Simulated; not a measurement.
Consider a (001) superlattice of 6 layers of LiBr and 6 of KF (both in the rock salt type), in-plane lattice that of BaO; the cell holds Li6Br6K6F6. Offsets are the edge of KF less that of LiBr.

Levels used, each named beside its values: PBE (plane waves to 420 eV, PAW); HSE06 (plane waves to 420 eV, PAW). Geometries and values that name no level are of the first. Spin–orbit coupling is left out; PBE gaps are too small against experiment. Its k-point mesh 6×6×1, Fermi–Dirac width 0.01 eV. HSE06 ran on meshes of its own (5×5×4); its edges and gaps are taken over the mesh and over extra points off it, mostly where PBE has its edges.

Problem. Predict its period, gap and band alignment.

Solution. 
* **period**: 33.38 Å
* **in-plane lattice vector**: 3.941 Å
* **strain of bulk LiBr held on this lattice, in plane and along the normal**: +1.16 %, then -0.93 %
* **strain of bulk KF held on this lattice, in plane and along the normal**: +2.84 %, then -1.29 %
* **PBE gap of the superlattice over the mesh and listed points off it**: 4.84 eV
* **valence offset, KF less LiBr (PBE)**: -0.61 eV
* **conduction offset, KF less LiBr (PBE)**: +0.27 eV
* **alignment (PBE)**: type I (straddling)
* **valence offset, KF less LiBr (HSE06 edges on the PBE line-up)**: -1.35 eV
* **conduction offset, KF less LiBr (HSE06 edges on the PBE line-up)**: +0.28 eV
* **alignment (HSE06 edges on the PBE line-up)**: type I (straddling)
